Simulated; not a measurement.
Take LaOF (space group P4/nmm, No. 129; a = 4.0401 Å, c = 5.7779 Å; a cell from a computed database, its experimental status unchecked) as the base.

The same geometry is solved again with r2SCAN.

Levels (PAW): r2SCAN (500 eV, no spin-orbit coupling); PBEsol (420 eV, scalar-relativistic without spin-orbit coupling).

Base, band edges from the VBM (valence, conduction): A -0.37, 4.62; M -0.33, 4.78; R -0.61, 4.98; X -0.44, 4.91; Z -0.23, 5.03; Γ -0.38, 4.92 eV.

### Question
Give the band edges at the high-symmetry points of the new zone, measured from its valence-band maximum.

### Answer
| point | valence edge (eV) | conduction edge (eV) |
|---|---|---|
| Γ | -0.38 | 5.53 |
| X | -0.43 | 5.46 |
| M | -0.33 | 5.24 |
| Z | -0.24 | 5.53 |
| R | -0.58 | 5.60 |
| A | -0.36 | 5.12 |

The gap is 5.11 eV, indirect, A–Z (43 % along) → A–Z (14 % along).

Single points use the geometry relaxed with PBEsol. Whether these cells are dynamically stable was not tested.
